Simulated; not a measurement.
Start of a relaxation of monoclinic HfO2 with two Lu and one O vacancy, 48 sites, prepared with a machine-learned potential:

```xyz
47
Lattice="10.3230 0.0000 0.0000 0.0000 10.4240 0.0000 -0.8983 0.0000 5.2765" Properties=species:S:1:pos:R:3 pbc="T T T"
Lu     0.9319     2.3473     3.7771
Hf     0.7881     7.5785     3.6886
Hf     5.9434     2.3648     3.7334
Hf     5.8868     7.6530     3.7066
Hf     3.4816     2.8253     1.5600
Hf     3.4353     8.0468     1.5201
Lu     8.6204     2.6922     1.4210
Hf     8.6388     8.0694     1.5741
Hf     3.0503     5.0141     4.1914
Hf     3.0063    10.2002     4.1832
Hf     8.0464     5.1535     4.2981
Hf     8.1815    10.2098     4.1921
Hf     1.2080     0.2563     1.0987
Hf     1.2522     5.3989     1.0464
Hf     6.3684     0.2088     1.0808
Hf     6.3796     5.4174     1.1448
O     -0.5117     0.9584     4.5498
O     -0.3993     6.0050     4.3478
O      4.7222     0.9024     4.4648
O      4.7663     6.1387     4.5273
O      4.7111     4.3302     0.8418
O      4.6703     9.5082     0.7869
O      9.9299     4.2257     0.6219
O      9.8076     9.5351     0.8196
O      4.2372     3.5230     3.4440
O      4.1939     8.7361     3.4070
O      9.3749     8.6871     3.4485
O      0.0805     1.6931     1.9213
O      0.0287     6.9002     1.7730
O      5.2562     1.7760     1.8142
O      5.1563     6.9199     1.8476
O      1.5333     3.9206     5.1910
O      1.4319     9.0694     5.1111
O      6.5241     3.9060     5.1670
O      6.5925     9.0557     5.1491
O      2.8439     1.2979     0.1679
O      2.7806     6.5603     0.1092
O      7.9024     1.2649     0.0456
O      7.9787     6.5355     0.1791
O      2.4779     1.2371     2.7632
O      2.3783     6.4992     2.7691
O      7.5041     1.2305     2.7662
O      7.4737     6.5465     2.7989
O      1.9193     3.9906     2.5008
O      1.8608     9.1430     2.4811
O      7.3242     3.9886     2.6695
O      7.0336     9.1558     2.4986
```

The numbers are results of PBE (plane waves to 420 eV, PAW), not measurements. Spin–orbit coupling is left out. Its k-point mesh 2×2×4, Fermi–Dirac width 0.01 eV.

Held fixed: nothing of the cell; free forces relaxed under 0.03 eV/Å.

Q: What does it relax into, and how much energy is released?

A: The energy falls by 0.138 eV, and the end has space group P1.

```xyz
47
Lattice="10.3933 -0.0147 -0.0134 -0.0149 10.4597 -0.0179 -0.9113 -0.0078 5.2966" Properties=species:S:1:pos:R:3 pbc="T T T"
Lu     0.9513     2.3318     3.8052
Hf     0.7787     7.6008     3.6933
Hf     5.9722     2.3539     3.7422
Hf     5.9075     7.6638     3.7049
Hf     3.5087     2.8394     1.5481
Hf     3.4390     8.0721     1.5012
Lu     8.6673     2.6968     1.3985
Hf     8.6884     8.0859     1.5406
Hf     3.0628     5.0212     4.1790
Hf     3.0081    10.2155     4.1739
Hf     8.0820     5.1673     4.2989
Hf     8.2190    10.2202     4.1669
Hf     1.2008     0.2646     1.1207
Hf     1.2581     5.4157     1.0385
Hf     6.4053     0.1976     1.0873
Hf     6.4128     5.4389     1.1340
O     -0.5342     0.9608     4.5880
O     -0.4167     6.0072     4.3377
O      4.7206     0.9060     4.4953
O      4.7670     6.1605     4.5381
O      4.7631     4.3152     0.8083
O      4.7004     9.5195     0.7610
O     10.0047     4.2223     0.5772
O      9.8708     9.5430     0.7822
O      4.2800     3.5414     3.4258
O      4.2225     8.7646     3.3863
O      9.4369     8.7036     3.4225
O      0.0522     1.6929     1.9525
O      0.0097     6.9165     1.7623
O      5.2597     1.7459     1.8342
O      5.1556     6.9183     1.8419
O      1.5421     3.9260     5.2126
O      1.4170     9.0875     5.1308
O      6.5412     3.9118     5.1690
O      6.6180     9.0729     5.1469
O      2.8747     1.2872     0.1775
O      2.7958     6.5799     0.0798
O      7.9511     1.2537     0.0209
O      8.0194     6.5634     0.1435
O      2.4960     1.2228     2.7577
O      2.3803     6.5115     2.7485
O      7.5395     1.2120     2.7596
O      7.5001     6.5495     2.7712
O      1.9248     3.9992     2.5057
O      1.8503     9.1676     2.4919
O      7.3925     3.9798     2.6847
O      7.0698     9.1724     2.4885
```
